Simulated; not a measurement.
How the TA phonon frequency at L of rock-salt ZrN moves with the method

No measured value is used here.

```csv
level (code),value (cm⁻¹),cell (Å³/atom)
LDA,169,11.58
PBE,…,12.13
PBEsol,164,11.79
```

### Question
Fill in the missing entries.

### Answer

- PBE, value (cm⁻¹): 154

Each level is taken at its own relaxed cell. Cutoffs differ between the levels. The program's density-functional and Hartree–Fock values are scalar-relativistic unless marked +SOC, with PAW data made under PBE.
